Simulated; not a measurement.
# A computed series for AlAs: response to strain

Take AlAs in the zinc blende structure (space group F-43m, No. 216; a = 5.675 Å) as the base.

Strains are applied to the cell and any free atomic positions relax.

All numbers come from Kohn–Sham DFT with the PBEsol functional, run with PAW and 420 eV plane waves, no spin-orbit coupling.

Notes on the quantities. energy relative to the base: free energy F.

| isotropic strain (%) | energy relative to the base (meV/atom) |
|---|---|
| -5.69 | 181.0 |
| -3.88 | 79.2 |
| -2.97 | ? |
| 0 | 0.0 |
| 1.4 | 8.7 |

Problem. Fit ΔE = Aε² + Bε³ (ε in %) to the rows shown and predict the withheld row.

Solution. Least squares on the printed values gives A = 4.58 and B = -0.18 meV/atom (largest residual 0.2 meV/atom); this predicts 45.0 meV/atom, and the run gives 45.0 meV/atom, in agreement.

No phonon test of stability was made.
